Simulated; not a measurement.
System: ZnS (P3m1, No. 156, 28 atoms in the cell; start mp-557054; a measured phase of this formula has another space group). Method: PBEsol (plane waves, PAW).

Run with plane-wave cutoff 520 eV, 12×12×1 k mesh (along the axes of the cell as run), Fermi–Dirac smearing 0.01 eV, scalar-relativistic PAW data made under PBE.

Cell (relaxed at this level):

```
ZnS
1.0
    3.78501     0.00000     0.00000
   -1.89250     3.27791     0.00000
    0.00000     0.00000    43.35851
Zn S
14 14
Direct
  0.00000   0.00000   0.14292
  0.66667   0.33333   0.07148
  0.00000   0.00000   0.57139
  0.00000   0.00000   0.78561
  0.33333   0.66667   0.71417
  0.33333   0.66667   0.28571
  0.66667   0.33333   0.21439
  0.66667   0.33333   0.64286
  0.33333   0.66667   0.42862
  0.00000   0.00000   0.92872
  0.66667   0.33333   0.49994
  0.00000   0.00000   0.35716
  0.33333   0.66667   0.00016
  0.33333   0.66667   0.85717
  0.33333   0.66667   0.76767
  0.00000   0.00000   0.98229
  0.00000   0.00000   0.19652
  0.66667   0.33333   0.69633
  0.33333   0.66667   0.91074
  0.33333   0.66667   0.48210
  0.00000   0.00000   0.41075
  0.33333   0.66667   0.33920
  0.66667   0.33333   0.55343
  0.00000   0.00000   0.83920
  0.33333   0.66667   0.05364
  0.66667   0.33333   0.26787
  0.00000   0.00000   0.62498
  0.66667   0.33333   0.12497
```

Q: Predict the band gap.

A: 
- band gap: 2.12 eV (direct)

Static lattice: no zero-point or thermal effects.

It cost about 14 core-minutes (a rough figure) of CPU time.

A start named mp-… is a Materials Project structure, which need not be a measured phase.
